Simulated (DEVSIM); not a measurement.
Structure: Mo/ZrO2/p-In0.53Ga0.47As capacitor, at 300 K.

```tsv
layer (left to right)	material	thickness (nm)	Na (cm⁻³)
1	ZrO2	12.0	-
2	In0.53Ga0.47As	3700	2.3e16
```

Metal gate on the left, work function 4.6 eV. Fixed charge at the semiconductor interface 0 cm⁻² (in units of +e); interface traps 3.3e12 cm⁻² eV⁻¹, uniform in energy, neutral level at 0.5 of the gap above the valence band.

The device is made up for the run: typed textbook-type constants, with dimensions and the other settings drawn at random. Values at 300 K.

| parameter | ZrO2 | In0.53Ga0.47As |
|---|---|---|
| gap (eV) | 5.7 | 0.74 |
| affinity (eV) | 2.6 | 4.51 |
| permittivity | 25 | 13.9 |
| Nc (cm⁻³) | - | 2.1e17 |
| Nv (cm⁻³) | - | 7.7e18 |

DEVSIM, 1D Poisson equation in equilibrium, Boltzmann statistics, complete ionisation; no quantum confinement or tunnelling. Metal contacts follow the ideal Schottky-Mott rule: no Fermi-level pinning, no interface dipoles.

The interface trap density was swept, all else fixed.

| interface trap density (cm^-2 eV^-1) | minimum of the low-frequency capacitance (μF/cm²) | threshold voltage (band bending 2φF) (V) | flat-band voltage (V) |
|---|---|---|---|
| 0 | 0.0740 | 0.07 | -0.50 |
| 1e10 | 0.0755 | 0.07 | -0.50 |
| 1e11 | 0.0885 | 0.07 | -0.50 |
| 3e11 | 0.117 | 0.08 | -0.51 |
| 1e12 | 0.209 | 0.10 | -0.52 |
| 2e12 | 0.326 | 0.13 | -0.54 |
| 3.3e12 | … | … | -0.56 |

What belongs in the gaps?


- 3.3e12, minimum of the low-frequency capacitance (μF/cm²): 0.456
- 3.3e12, threshold voltage (band bending 2φF) (V): 0.16
